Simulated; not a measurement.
Starting structure for F on the 1x1 (110) surface of bcc Mo, one in a 2x1 cell, started at the site 'hollow Mo-Mo-Mo'.

```xyz
9
Lattice="5.4747 0.0000 0.0000 -0.9124 2.5808 0.0000 0.0000 0.0000 26.0000" Properties=species:S:1:pos:R:3 pbc="T T T"
Mo     0.9124     1.2904     9.7315
Mo     3.6498     1.2904     9.7315
Mo     0.0000     0.0000    11.8730
Mo     2.7373     0.0000    11.8730
Mo     0.9124     1.2904    14.1270
Mo     3.6498     1.2904    14.1270
Mo     0.0000     0.0000    16.2685
Mo     2.7373     0.0000    16.2685
F      0.4562     1.6130    17.6485
```

Level of theory: PBE (plane waves to 420 eV, PAW).

Model: 9-atom slab, 6.5 Å thick at the start under the adsorbate (thin: gaps and levels are the slab's own), 6x12x1 mesh, Fermi-Dirac 0.1 eV, dipole correction, 4 atoms held, the rest relaxed; no symmetry held; no spin, no spin-orbit, no U, no dispersion correction. Held atoms (counted from 1): 1, 2, 3, 4.

Which atoms move most when this structure relaxes, how far, and what energy is gained?

the energy falls by 0.25 eV. At the end it is bonded to 3 Mo. In PBE it is, or lies within 0.03 eV of, the lowest of the starts that converged. Moves over a fifth of the largest (Å, atoms counted from 1):

```
atom     Δx     Δy    Δz
----  -----  -----  ----
F9    -0.09   0.15  0.13
Mo8    0.14  -0.07  0.00
Mo7   -0.05   0.04  0.07
```

Path of the relaxation:

| step | E − E_final (eV) | largest force component (eV/Å) |
|---|---|---|
| 1 | 0.245 | 1.432 |
| 2 | 0.040 | 0.474 |
| 3 | 0.017 | 0.259 |
| 4 | 0.009 | 0.168 |
| 5 | 0.001 | 0.094 |
| 6 | 0.000 | 0.018 |
| 7 | 0.000 | 0.018 |
